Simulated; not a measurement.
Take TaN in the rock salt structure (space group Fm-3m, No. 225) as the base.

```xyz
2
Lattice="0.0000 2.2085 2.2085 2.2085 0.0000 2.2085 2.2085 2.2085 0.0000" Properties=species:S:1:pos:R:3 pbc="T T T"
N      0.0000     0.0000     0.0000
Ta     2.2085     2.2085     2.2085
```

Cartesian axes are those of the cell as printed.

The values are results of PBE/PAW, no spin-orbit coupling, not measurements.

Strains are applied to the cell and any free atomic positions relax.

One change was made to it. Results:

The pressure (mean of the normal stresses, compression positive) goes from zero to -5.0 GPa; the energy goes up by 8.0 meV/atom; the band gap is still zero; the shortest interatomic distance shrinks by 0.010 Å, from 2.209 Å to 2.199 Å.

Q: Name the change that was made.
(A) isotropic strain −5.56 %
(B) uniaxial strain ε_zz = −1.31 %
(C) strain tensor (xx, yy, zz, yz, xz, xy) = (+0.46, +1.68, −0.45, −0.88, +0.05, +0.97) %

A: C, strain tensor (xx, yy, zz, yz, xz, xy) = (+0.46, +1.68, −0.45, −0.88, +0.05, +0.97) %. For comparison, the energy relative to the base in the other runs: uniaxial strain ε_zz = −1.31 % gives +4.3 meV/atom; isotropic strain −5.56 % gives +0.375 eV/atom.

Without a gap, meshes like the base's 18×18×18 leave anisotropic stresses uncertain by several tenths of a GPa, and small strain energies with them. Whether these cells are dynamically stable was not tested. All final runs are without spin polarisation. This is not the structure that TaN has at room temperature and ambient pressure.
